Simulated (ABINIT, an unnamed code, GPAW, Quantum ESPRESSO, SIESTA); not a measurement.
**Zr (P6_3/mmc, 4 atoms in the cell) computed with different codes at matched settings**

Self-consistent single point.

```xyz
4
Lattice="3.2239 0.0000 0.0000 -1.6120 2.7920 0.0000 0.0000 0.0000 10.3730" Properties=species:S:1:pos:R:3 pbc="T T T"
Zr     0.0000     0.0000     0.0000
Zr     0.0000     0.0000     5.1865
Zr     0.0000     1.8613     2.5933
Zr     1.6120     0.9307     7.7798
```

All programs got the same cell, k-point mesh and kind of occupations (in the unnamed code's words: kpoints.mp_grid.grid = 11 11 3; scf.occupations.method = gaussian; scf.occupations.width = 0.1 eV); potentials, basis and cutoffs are each program's usual ones.

| code | model | pressure (GPa) | k-points | cutoff |
|---|---|---|---|---|
| Quantum ESPRESSO | PBE, GBRV 1.5 ultrasoft (PBE) pseudopotentials | 0.23 | 32 | 40 Ry |
| SIESTA | GGA PBE, numerical atomic orbitals DZP, PseudoDojo PBE standard norm-conserving potentials (rewritten from UPF to PSML) | -1.64 | 182 | grid 400 Ry |
| ABINIT | PBE, norm-conserving pseudopotentials (PseudoDojo nc-sr-05 PBE standard) | 0.33 | 32 | 33 Ha |
| unnamed code | PBE, default PAW files | 0.24 | 32 | 420 eV |
| GPAW | PBE, GPAW PAW datasets PBE (gpaw-data 1.0.1) | -0.24 | 32 | 550 eV |

The spread over the programs that give each value: pressure within 1.97 GPa.

The starting cell was generated: these elements placed on a structure prototype, without a prior relaxation; it need not be a known phase or ordering of this composition. Its lattice was rescaled by a random factor within 2.5 % of one.

Task: Why do the programs differ, and what cannot be compared?

Result: Differences of this kind can come from the potentials, where these differ, and from what each basis and cutoff leave unconverged. The zero of total energies and Fermi levels follows the potentials and each program's conventions, so they are not compared here. SIESTA uses small atom-centred bases, whose incompleteness enters pressures, forces and empty levels differently from a plane-wave cutoff. The unnamed code's pressure is given at a fixed set of plane waves, as the other plane-wave codes print theirs. The programs reduce the same mesh by symmetry to different extents, which changes the work and not the result. In the pressure, SIESTA (by 1.87) lies more than 1 GPa from the median of the plane-wave programs.

Left out of this page: Elk and FLEUR (not drawn, or without a comparable value).

The unnamed code is a quantum-chemistry and plane-wave program.

Keys are those of the unnamed code.
